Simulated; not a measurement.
RuSi, pressure series

Base system: RuSi in the CsCl type structure (space group Pm-3m, No. 221; a = 2.910 Å; a cell from a computed database, its experimental status unchecked).

Cell and atoms are relaxed at each pressure.

All numbers come from PBEsol (PAW; 420 eV plane waves; scalar-relativistic without spin-orbit coupling).

| P (GPa) | V (Å³/atom) |
|---|---|
| -2.00 | 12.413 |
| -1.00 | 12.366 |
| 0.30 | 12.307 |
| 0.70 | 12.289 |
| 1.50 | 12.254 |
| 3.00 | 12.190 |
| 5.00 | 12.107 |
| 7.49 | 12.007 |
| 9.99 | 11.912 |

**Question.** Fit a third-order Birch–Murnaghan equation of state.

**Answer.** Least squares on P(V) = (3B₀/2)[(V₀/V)^(7/3) − (V₀/V)^(5/3)]·[1 + (3/4)(B₀′ − 4)((V₀/V)^(2/3) − 1)] gives V₀ = 12.32 Å³/atom, B₀ = 274 GPa and B₀′ = 4.7.

Load acts through the strain it causes; cell and atoms are relaxed under it. No phonon test of stability was made. No other phases were tried under pressure. The final runs are not spin-polarised.
